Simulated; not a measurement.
System: BaRhO₃ (Pm-3m, No. 221; start mp-1016850). Method: r²SCAN (PAW).

Run with plane-wave cutoff 560 eV, 14×14×14 k mesh, Fermi–Dirac smearing 0.05 eV, spin-polarised start, scalar-relativistic PAW data made under PBE.

Cell (relaxed with PBEsol):

```
BaRhO3
1.0
    3.98903     0.00000     0.00000
    0.00000     3.98903     0.00000
    0.00000     0.00000     3.98904
Ba Rh O
1 1 3
Cartesian
  0.00000   0.00000   0.00000
  1.99452   1.99452   1.99452
  1.99452   0.00000   1.99452
  0.00000   1.99452   1.99452
  1.99452   1.99452   0.00000
```

Task: Estimate the magnetic moment (largest site, within a sphere) that the calculation returns.

Result: 
magnetic moment (largest site, within a sphere): 0.71 μB

Note: the run is a ferromagnetic metal, with the largest moment on Rh and smaller parallel ones on O (0.16 μB each); this order was assumed (the cell holds only one Rh), not searched for or taken from measurement; cell and atoms aren't relaxed at this level (pressure 4.3 GPa); functionals without U or exact exchange can leave correlated insulators metallic, so the missing gap need not be real.

Moments are spin moments.

Spin–orbit coupling is not included.

Static lattice: no zero-point or thermal effects.

A start named mp-… is a Materials Project structure, which can be a computed phase never made.
